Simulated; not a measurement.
**Al2Cu, pressure series**

Take Al2Cu (space group I4/mcm, No. 140; a = 6.059 Å, c = 4.874 Å) as the base.

Cell and atoms are relaxed at each pressure.

Method: DFT with PBE, PAW potentials and a 420 eV plane-wave cutoff, no SOC, earlier PAW set.

Notes on the quantities. enthalpy: H = E + PV relative to the base's energy.

```json
[
 {"case": "base", "shortest interatomic distance": "2.437 Å", "c/a ratio": "0.804", "enthalpy": "–"},
 {"case": "pressure −2 GPa", "shortest interatomic distance": "2.455 Å", "c/a ratio": "0.805", "enthalpy": "-0.19 eV/atom"},
 {"case": "pressure −1 GPa", "shortest interatomic distance": "?", "c/a ratio": "0.805", "enthalpy": "-0.09 eV/atom"},
 {"case": "pressure 0.9 GPa", "shortest interatomic distance": "2.429 Å", "c/a ratio": "0.804", "enthalpy": "+0.08 eV/atom"},
 {"case": "pressure 2.1 GPa", "shortest interatomic distance": "2.420 Å", "c/a ratio": "0.804", "enthalpy": "+0.19 eV/atom"},
 {"case": "pressure 4.5 GPa", "shortest interatomic distance": "2.401 Å", "c/a ratio": "0.803", "enthalpy": "+0.41 eV/atom"},
 {"case": "pressure 9 GPa", "shortest interatomic distance": "2.372 Å", "c/a ratio": "0.802", "enthalpy": "+0.80 eV/atom"},
 {"case": "pressure 15 GPa", "shortest interatomic distance": "2.339 Å", "c/a ratio": "0.801", "enthalpy": "+1.31 eV/atom"},
 {"case": "pressure 22.5 GPa", "shortest interatomic distance": "2.305 Å", "c/a ratio": "0.801", "enthalpy": "+1.92 eV/atom"},
 {"case": "pressure 30 GPa", "shortest interatomic distance": "2.277 Å", "c/a ratio": "0.801", "enthalpy": "+2.51 eV/atom"}
]
```

Task: Complete the table.

Result: 
- pressure −1 GPa, shortest interatomic distance: 2.446 Å

Load acts through the strain it causes; cell and atoms are relaxed under it. No phonon test of stability was made. Competing high-pressure phases were not computed. All final runs are without spin polarisation.
